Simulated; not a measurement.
# TiS₂ (Fd-3m, No. 227, 12 atoms in the cell; start mp-9027; a measured phase of this formula has another space group)

The numbers are results of PBE0 (plane waves, PAW), not measurements.

Settings: plane-wave cutoff 460 eV, 4×4×4 k mesh, Fermi–Dirac smearing 0.01 eV, no spin polarisation, scalar-relativistic PAW data made under PBE.

Cell (relaxed with PBEsol):

```yaml
crystal:
  lattice:
    - [0.00000, 4.80939, 4.80939]
    - [4.80939, 0.00000, 4.80939]
    - [4.80939, 4.80939, 0.00000]
  atoms:
    - { symbol: Ti, position: [0.12500, 0.12500, 0.62500] }
    - { symbol: Ti, position: [0.12500, 0.62500, 0.12500] }
    - { symbol: Ti, position: [0.12500, 0.12500, 0.12500] }
    - { symbol: Ti, position: [0.62500, 0.12500, 0.12500] }
    - { symbol: S, position: [0.37504, 0.37504, 0.37504] }
    - { symbol: S, position: [0.37511, 0.87496, 0.87496] }
    - { symbol: S, position: [0.37504, 0.37504, 0.87489] }
    - { symbol: S, position: [0.87496, 0.37511, 0.87496] }
    - { symbol: S, position: [0.87489, 0.37504, 0.37504] }
    - { symbol: S, position: [0.87496, 0.87496, 0.87496] }
    - { symbol: S, position: [0.37504, 0.87489, 0.37504] }
    - { symbol: S, position: [0.87496, 0.87496, 0.37511] }
```

```
Quantity                                Result
--------  ------------------------------------
band gap  0.61 eV (on the SCF k mesh) (direct)
```

Note: cell and atoms aren't relaxed at this level (pressure 2.6 GPa).

Static lattice: no zero-point or thermal effects.

Computing time: roughly 7 core-minutes.

A start named mp-… is a Materials Project structure, which need not be a measured phase.
